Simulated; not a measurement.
Monolayer GaSe

Level of theory: r2SCAN, at the PBE geometry (plane waves to 500 eV, PAW).

Slab: 4 atoms; k 12x12x1, smearing 0.025 eV, dipole-corrected; single point; on the structure that PBE left under its start's symmetry; no spin, no spin-orbit, no U.

| Item | Result |
|---|---|
| gap of the slab on its k-mesh | 2.29 eV |
| highest filled level below the top vacuum level | 6.09 eV |
| cost | about 70 core-seconds (a rough figure) |
